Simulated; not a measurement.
# BaLiF3, pressure series

Consider BaLiF3 in the cubic perovskite structure (space group Pm-3m, No. 221; a = 3.958 Å; a cell from a computed database, its experimental status unchecked).

Cell and atoms are relaxed at each pressure.

Computed with PBEsol (plane waves to 420 eV, PAW, without spin-orbit coupling).

Two rows of this table had their results exchanged by mistake.

```csv
pressure,volume per atom (Å³),shortest distance (Å),band gap
pressure −2 GPa,12.18,1.967,6.64 eV
pressure −1 GPa,12.57,1.988,6.60 eV
pressure 0.3 GPa,12.36,1.977,6.62 eV
pressure 0.7 GPa,12.30,1.973,6.63 eV
pressure 1.5 GPa,12.75,1.997,6.58 eV
pressure 3 GPa,11.98,1.956,6.66 eV
pressure 5 GPa,11.73,1.943,6.69 eV
pressure 7.5 GPa,11.46,1.928,6.71 eV
pressure 10 GPa,11.22,1.914,6.73 eV
```

Which two?

The rows for pressure −2 GPa and pressure 1.5 GPa: the volume has to fall steadily with pressure, so 12.75 Å³ belongs to pressure −2 GPa and 12.18 Å³ to pressure 1.5 GPa.

Load acts through the strain it causes; cell and atoms are relaxed under it. No phonon test of stability was made. No other phases were tried under pressure. Many cubic perovskites are stable only at high temperature; tilts and polar distortions were not tested.

The program is a quantum-chemistry and plane-wave code.
